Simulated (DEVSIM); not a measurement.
Device: Ni/Ta2O5/p-Si capacitor, at 400 K.

| layer (left to right) | material | thickness (nm) | Na (cm⁻³) |
|---|---|---|---|
| 1 | Ta2O5 | 5.90 | - |
| 2 | Si | 1100 | 2.8e17 |

Metal gate on the left, work function 5.1 eV. Fixed charge at the semiconductor interface -4.3e11 cm⁻² (in units of +e); interface traps 2.4e10 cm⁻² eV⁻¹, uniform in energy, neutral level at 0.7 of the gap above the valence band.

The device is made up for the run: typed textbook-type constants, with dimensions and the other settings drawn at random. Values at 300 K; Nc and Nv go as T^1.5, mobilities as T to minus their exponent, the gap by Varshni's rule with the affinity fixed.

| parameter | Ta2O5 | Si |
|---|---|---|
| gap (eV) | 4.4 | 1.124 |
| affinity (eV) | 3.3 | 4.05 |
| permittivity | 24 | 11.7 |
| Nc (cm⁻³) | - | 2.86e19 |
| Nv (cm⁻³) | - | 3.1e19 |
| Varshni α (eV/K) | - | 0.000473 |
| Varshni β (K) | - | 636 |

Model (solved in DEVSIM): 1D Poisson equation in equilibrium, Boltzmann statistics, complete ionisation; no quantum confinement or tunnelling. Metal contacts follow the ideal Schottky-Mott rule: no Fermi-level pinning, no interface dipoles.

Base results: capacitance of the dielectric stack (μF/cm²) 3.60; threshold voltage (band bending 2φF) (V) 0.97; flat-band voltage (V) 0.15; minimum of the low-frequency capacitance (μF/cm²) 0.199.

Problem. What follows from this one change: Ta2O5 thickness 0.0059 → 0.0041 μm?

Solution. capacitance of the dielectric stack 3.60 → 5.18 μF/cm²; threshold voltage (band bending 2φF) 0.97 → 0.94 V; flat-band voltage little changed (0.14 V); minimum of the low-frequency capacitance little changed (0.200 μF/cm²).

Problem. What follows from this one change: substrate doping 2.8e+17 → 5.6e+17 cm^-3?

Solution. capacitance of the dielectric stack little changed (3.60 μF/cm²); threshold voltage (band bending 2φF) 0.97 → 1.02 V; flat-band voltage 0.15 → 0.13 V; minimum of the low-frequency capacitance 0.199 → 0.262 μF/cm².

Problem. What follows from this one change: interface trap density 2.4e+10 → 2e+12 cm^-2 eV^-1?

Solution. capacitance of the dielectric stack little changed (3.60 μF/cm²); threshold voltage (band bending 2φF) 0.97 → 0.98 V; flat-band voltage 0.15 → 0.10 V; minimum of the low-frequency capacitance 0.199 → 0.460 μF/cm².

Problem. What follows from this one change: temperature 400 → 350 K?

Solution. capacitance of the dielectric stack little changed (3.60 μF/cm²); threshold voltage (band bending 2φF) 0.97 → 1.00 V; flat-band voltage 0.15 → 0.11 V; minimum of the low-frequency capacitance 0.199 → 0.185 μF/cm².

Problem. What follows from this one change: gate work function 5.1 → 5.4 eV?

Solution. capacitance of the dielectric stack little changed (3.60 μF/cm²); threshold voltage (band bending 2φF) 0.97 → 1.27 V; flat-band voltage 0.15 → 0.45 V; minimum of the low-frequency capacitance little changed (0.199 μF/cm²).
